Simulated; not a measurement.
The reference is Sn in the diamond structure (space group Fd-3m, No. 227; a = 6.6562 Å; relaxed with 0.1 eV smearing). Axes: x, y, z lie along the cube axes.

Computed with PBE, scalar-relativistic without spin-orbit coupling.

Before the change:

```
Item               Result
---------------  --------
Volume per atom  36.86 Å³
```

Now apply this change: biaxial strain −0.83 %, plane normal [111], relaxed out of plane (Cartesian); in-plane vectors clamped, the third vector and the atoms free.

### Question
What happens to the volume per atom and energy relative to the base?

### Answer
The volume per atom falls by 0.447 Å³ to 36.42 Å³; the energy increases by 1.2 meV/atom.

Whether these cells are dynamically stable was not tested.
